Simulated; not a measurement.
Consider the following.

```
CELL_PARAMETERS angstrom
      4.38279     0.00000     0.05829
     -2.19140     3.79561    -0.02915
      0.09515     0.00000     7.15437
ATOMIC_POSITIONS crystal
  Cd 0.33105 0.66651 0.00015
  Cd 0.66455 0.33349 0.50015
  Se 0.33565 0.66690 0.37585
  Se 0.66875 0.33310 0.87585
```

No spin polarisation.

Level of theory: PBE, PAW, cutoff 420 eV, no SOC. k-mesh 9×9×5 (Γ-centred); smearing 0.05 eV (Fermi–Dirac).

**Question.** Predict the stress (xx, yy, zz, yz, xz, xy; compression positive).

**Answer.** (-0.01, 0.01, 0.01, 0.00, -0.34, 0.00) GPa.

**Question.** What space group does the calculation give?

**Answer.** Cc (No. 9).

The cells carry an imposed strain or load. Whether these cells are dynamically stable was not tested. The cell was made from CdSe in the wurtzite structure (space group P6_3mc, No. 186) by this change: tensor shear ε_xz = +1.33 %.
